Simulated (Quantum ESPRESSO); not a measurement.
Worked example: self-consistent single point of Hf (Fm-3m, 1 atom in the cell) in Quantum ESPRESSO.

Method of the run: LDA (PZ), spin-orbit coupling, PseudoDojo fully relativistic norm-conserving (PBE) pseudopotentials (plane waves; Quantum ESPRESSO).

```xyz
1
Lattice="0.0000 2.2200 2.2200 2.2200 0.0000 2.2200 2.2200 2.2200 0.0000" Properties=species:S:1:pos:R:3 pbc="T T T"
Hf     0.0000     0.0000     0.0000
```

Reference input (self-consistent single point, DFT, LDA (PZ), plane waves, GBRV 1.5 ultrasoft (LDA) pseudopotentials): ecutwfc = 40 Ry; ecutrho = 320 Ry; occupations = smearing; smearing = fd; degauss = 0.0036749 Ry; potentials = {Hf: hf_lda_v1.uspp.F.UPF}; K_POINTS = automatic 13 13 13 0 0 0; conv_thr = 1e-10 Ry. This run's input differs from it in these lines:

```diff
@@ -12,4 +12,3 @@
   ntyp = 1,
-  ecutwfc = 40,
-  ecutrho = 320,
+  ecutwfc = 60,
   occupations = 'smearing',
@@ -17,2 +16,5 @@
   degauss = 0.0036749,
+  noncolin = .true.,
+  lspinorb = .true.,
+  input_dft = 'pz',
 /
@@ -22,3 +24,3 @@
 ATOMIC_SPECIES
-Hf   178.4900  hf_lda_v1.uspp.F.UPF
+Hf   178.4900  Hf.upf
 CELL_PARAMETERS angstrom
```

Output, abridged:

```
     Self-consistent Calculation

     iteration #  1     ecut=    60.00 Ry     beta= 0.70

     Threshold (ethr) on eigenvalues was too large:
     Diagonalizing with lowered threshold

     total energy              =    -112.73457691 Ry
     estimated scf accuracy    <       0.01870800 Ry

     iteration #  2     ecut=    60.00 Ry     beta= 0.70

     total energy              =    -112.73806801 Ry
     estimated scf accuracy    <       0.00032984 Ry

     iteration #  3     ecut=    60.00 Ry     beta= 0.70

     total energy              =    -112.73810140 Ry
     estimated scf accuracy    <       0.00001841 Ry

   [... 2 blocks of this kind left out ...]

     iteration #  6     ecut=    60.00 Ry     beta= 0.70

     total energy              =    -112.73810343 Ry
     estimated scf accuracy    <          1.3E-10 Ry

     iteration #  7     ecut=    60.00 Ry     beta= 0.70
     End of self-consistent calculation

     the Fermi energy is    14.5225 ev

!    total energy              =    -112.73810343 Ry
     estimated scf accuracy    <          3.8E-11 Ry
     smearing contrib. (-TS)   =      -0.00091239 Ry
     internal energy E=F+TS    =    -112.73719103 Ry

     convergence has been achieved in   7 iterations

     Forces acting on atoms (cartesian axes, Ry/au):

     atom    1 type  1   force =     0.00000000    0.00000000    0.00000000

     Total force =     0.000000     Total SCF correction =     0.000000

          total   stress  (Ry/bohr**3)                   (kbar)     P=      -49.36
  -0.00033556   0.00000000  -0.00000000          -49.36        0.00       -0.00
   0.00000000  -0.00033556  -0.00000000            0.00      -49.36       -0.00
  -0.00000000  -0.00000000  -0.00033556           -0.00       -0.00      -49.36

   JOB DONE.
```

The run converged in 7 iterations. Against the reference run the pressure goes from -5.88 to -4.94 GPa. Spin-orbit coupling, the pseudopotentials (here made for PBE but run with LDA) and the cutoffs all changed at once, so this shift can't be put down to spin-orbit coupling alone.

This is fcc Hf, not the hcp phase that is stable at ambient conditions. The starting cell comes from a database of published, mostly measured structures (it also holds non-ambient and calculated ones), without a prior relaxation at this level. With a pressure of about -5 GPa the cell is away from its equilibrium volume at this level.

Cost on one core of a shared machine: roughly 2 min.
